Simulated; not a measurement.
**A Au slab with (111) faces (4 atoms a cell, 4 planes), at the in-plane lattice given**

All values below come from PBE with D3(BJ) dispersion (plane waves to 420 eV, PAW).

Slab: 4 atoms; k 12x12x1, smearing 0.1 eV, dipole-corrected; all atoms relaxed; held to the start's symmetry, so lower structures may exist; no spin, no spin-orbit, no U.

End structure:

```yaml
crystal:
  lattice:
    - [2.88400, 0.00000, 0.00000]
    - [-1.44200, 2.49762, 0.00000]
    - [0.00000, 0.00000, 38.50000]
  atoms:
    - { symbol: Au, position: [0.00000, 0.00000, 0.20548] }
    - { symbol: Au, position: [0.33333, 0.66667, 0.26866] }
    - { symbol: Au, position: [0.66667, 0.33333, 0.33043] }
    - { symbol: Au, position: [0.00000, 0.00000, 0.39361] }
```

The work function of the top face is 5.13 eV and the energy released by relaxation is 0.022 eV. The cost is around 90 core-seconds (rough).
